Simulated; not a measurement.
## From total energies to the order of phases: HfO2 with one Y and one F

Cells of 16 cation and 32 anion sites of HfO2, atoms and cell relaxed at PBE from the phase named, static lattice at 0 K. Energies are per cation site over the monoclinic cell of the same make-up. Metal guests replace cations. N or F replaces O. Two guests sit on neighbouring sites. These are ordered model cells; other placings weren't searched. The tetragonal start left its phase on relaxing and isn't shown.

Plane-wave PAW runs of the program, PBE at 420 eV, r2SCAN at 500 eV on the PBE geometry, without spin–orbit coupling or a Hubbard term. No spin polarisation.

| phase | total energy of the cell, PBE (eV) | volume (Å³) | highest filled to lowest empty level, PBE (eV) | space group at the end |
|---|---|---|---|---|
| monoclinic | -258155.431 | 574.1 | 4.10 | P1 |
| polar orthorhombic | -258154.224 | 554.8 | 4.40 | P1 |
| antipolar orthorhombic | -258154.411 | 549.9 | 4.26 | P1 |

Give each phase's energy per cation site against the monoclinic cell, and name the lowest of the phases shown.


- polar orthorhombic: (-258154.224 − (-258155.431)) eV / 16 = +75 meV
- antipolar orthorhombic: (-258154.411 − (-258155.431)) eV / 16 = +64 meV

The monoclinic cell is the lowest of those shown, at 0 K; surfaces, strain and heat, which films add, aren't in these numbers. On the same geometries r2SCAN gives +58 meV (polar orthorhombic), +40 meV (antipolar orthorhombic).
